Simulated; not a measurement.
A periodic model of amorphous C110H4 on bcc W (110): Atoms 1 to 48 are the crystal's; the lateral cell is the crystal's, and c was relaxed. No test for moments was run.

```xyz
162
Lattice="9.5529 0.0000 0.0000 0.0000 9.0065 0.0000 0.0000 0.0000 20.3819" Properties=species:S:1:pos:R:3 pbc="T T T"
W      9.5230     8.8583     0.4948
W      1.4763     2.2300    19.8606
W      9.3736     4.2776     0.4913
W      1.3909     6.5129     0.4578
W      3.1545     8.6422     0.1239
W      4.3316     2.0317     0.5591
W      3.0184     4.4197     0.4027
W      4.8542     6.3947     0.2195
W      6.2668     8.9641     0.3723
W      8.1034     2.0595     0.3186
W      6.2394     4.1051     0.4708
W      7.9009     6.6373     0.3096
W      1.4719     8.8325     2.6925
W      9.4500     2.0800     2.6634
W      1.4216     4.3539     2.6909
W      9.3929     6.5982     2.6720
W      4.6625     8.8172     2.5676
W      2.9486     2.0940     2.7154
W      4.6100     4.2935     2.6533
W      3.0794     6.6081     2.5807
W      7.8448     8.8447     2.6544
W      6.2654     2.0402     2.6901
W      7.7819     4.3094     2.6616
W      6.2412     6.5807     2.6194
W      9.4333     8.8584     4.9830
W      1.4552     2.1043     4.9005
W      9.4004     4.3802     4.9059
W      1.4696     6.6042     4.8710
W      3.0449     8.8456     4.8371
W      4.6293     2.0772     4.8854
W      3.0576     4.3908     4.8663
W      4.6833     6.5890     4.8079
W      6.2669     8.8440     4.9324
W      7.8220     2.0662     4.9747
W      6.1975     4.3255     4.8821
W      7.8050     6.6126     4.8992
W      1.5729     8.9461     7.4158
W      9.5356     2.2757     7.0879
W      1.4989     4.4389     7.3114
W      9.3502     6.5596     7.0956
W      4.5921     8.6950     6.9879
W      3.0884     2.3025     7.0470
W      4.6366     4.4985     7.1795
W      3.0279     6.6015     6.9782
W      8.0625     8.9116     7.5425
W      6.0345     1.9711     7.3747
W      7.6751     4.2880     7.0909
W      6.2586     6.6248     7.2936
C      0.5843     7.7538    15.2466
C      8.9027     1.6291     8.9168
C      4.1469     6.0637    17.9379
C      6.2824     1.3462    18.7281
C      4.8532     3.9490    11.0454
C      1.4424     0.0999    19.1846
C      2.2549     2.1960    12.7912
C      7.7411     4.2354    15.6251
C      5.0108     6.5812     9.3609
C      4.7266     2.1262    16.2801
C      0.3974     0.2980    15.1619
C      4.2907     3.3823    16.9659
C      2.3971     5.7819    12.4227
C      1.5718     8.1256    12.5893
C      1.5154     4.4871    10.5858
C      7.8850     2.8841    16.0292
C      0.3842     8.8491    12.7469
C      5.7093     3.5284     8.7911
C      6.3362     6.5427    18.1145
C      1.1201     2.7353    15.0629
C      0.3254     5.2636    10.6510
C      1.1881     2.1440    13.7033
C      6.4679     0.7039    13.3767
C      4.2404     5.9252    16.5261
C      7.5142     6.3544    11.2153
C      1.2409     5.2108    18.1634
C      5.8873     8.8488     9.8049
C      1.3232     2.9122    17.8353
C      7.9390     7.1836     8.6535
C      7.7071     8.8129    13.6846
C      7.6740     7.6801    14.7654
C      9.5302     0.3740     8.9851
C      7.8436     6.2795     9.7330
C      0.9294     5.3452    14.9047
C      0.9186     1.5338    15.8788
C      1.2244     4.0627    15.6385
C      4.9215     6.4182    10.7308
C      4.6100     3.7041     9.6482
C      1.7367     7.7020     9.4581
C      8.9971     7.0721    14.8119
C      8.4329     8.2679    19.1110
C      6.6470     5.7730    19.2715
C      5.2195     0.5352    18.0902
C      3.9267     3.6341    18.2883
C      1.4571     6.9339     8.3187
C      7.7797     4.1775    17.9285
C      1.0274     6.7048    18.5400
C      2.0397     4.0214     9.3492
C      2.9461     3.3304    12.3037
C      1.0509     8.9181     9.7415
C      6.4433     1.7195    14.4601
C      8.9351     5.2747     9.6103
C      4.3886     1.3212     8.3865
C      0.3820     0.9309    13.7157
C      1.4446     6.7929    12.1560
C      1.6457     6.6311    15.0937
C      1.2920     4.6971    19.4850
C      6.8528     7.3714    15.8063
C      8.6645     8.2656    12.5806
C      3.8953     7.6033    12.6556
C      4.2273     2.9608    11.9032
C      7.0281     6.3691    16.8810
C      4.4866     4.5351    16.0937
C      5.6520     0.7445    12.2727
C      7.9684     4.8577    14.3176
C      7.6843     1.8166    15.0431
C      9.1704     5.6817    14.5317
C      3.2290     0.6677     8.3996
C      7.6034     4.6473    19.2733
C      8.6226     0.8002    14.4889
C      7.7136     1.6104    18.3043
C      5.0029     7.1424    18.4852
C      3.4224     2.7677    19.3020
C      6.0888     2.0670    19.9284
C      7.0646     3.2270     8.8734
C      6.7294     0.7650     9.1270
C      2.9226     8.6549    12.7816
C      2.3112     4.5555    11.8116
C      4.7739     8.4734    19.0057
C      7.5478     1.9462     9.2887
C      5.2113     4.0009    14.9951
C      6.7871     5.4979    11.9878
C      4.7913     7.6118    11.5526
C      5.3600     2.5524    15.0972
C      3.5066     6.2209    13.3141
C      0.2624     6.3781    11.5646
C      3.1682     1.0352    12.5953
C      5.2828     5.2706    11.6024
C      4.6825     0.6886    16.8011
C      4.0087     8.6411    16.0048
C      1.3045     4.1684    17.1240
C      1.0269     1.6997    17.2188
C      3.9757     4.9859    18.8181
C      5.3220     7.8545     8.8908
C      1.9593     7.7307    18.9963
C      4.4374     1.5881    12.2295
C      0.5737     0.8340    18.3029
C      9.2812     7.1515    19.1517
C      8.6295     7.0826    11.8143
C      5.5226     8.7626    11.1619
C      3.3264     3.6140     8.9675
C      6.9696     4.9648    13.3594
C      3.0191     6.7006    14.7583
C      9.2352     4.7599     8.3309
C      4.7272     5.3971    13.0420
C      5.6114     4.7459    13.8487
C      7.9092     2.8287    17.4588
C      7.6360     5.0677    16.8110
C      3.9498     7.2271    15.7832
C      8.6826     0.5866    18.5340
H      2.6644     7.5385    10.0095
H      1.5097     0.5937    10.4561
H      5.9906     8.0040    15.9354
H      3.4464     0.1184    15.2037
```

Calculation: PBE, scalar-relativistic without spin-orbit coupling (plane waves to 420 eV, PAW).

The film was packed at random, melted and quenched on the CHGNet potential while the crystal's atoms were held, annealed with the faces free, and all was then relaxed with DFT. The hot cell started wider than the set density and was brought back towards it in steps. It is the lowest in DFT energy of 8 quenches. It is a model cell: composition and starting density were chosen by hand. No dispersion term was used.

Cut-offs for bonds: W-W 3.68 Å, W-C 2.62 Å, W-H 2.12 Å, C-C 1.76 Å, C-H 1.28 Å, H-H 0.90 Å.

Task: Which bonds join crystal and film, and how many per nm² of interface (two interfaces a cell)?

Result: W-C: 74 (43.0 per nm²).

Task: Give the coordination and bond lengths of the film's atoms.

Result: 
- Mean coordination of C = 3.42 (71 with 3, 32 with 4, 7 with 5)
- Mean coordination of H = 1.00 (4 with 1)
- Mean C-C bond = 1.453 Å (spread 0.053 Å, 149 counted)
- Mean C-H bond = 1.087 Å (spread 0.006 Å, 4 counted)
- Bond angle at C = mean 110.3°, spread 21.4°
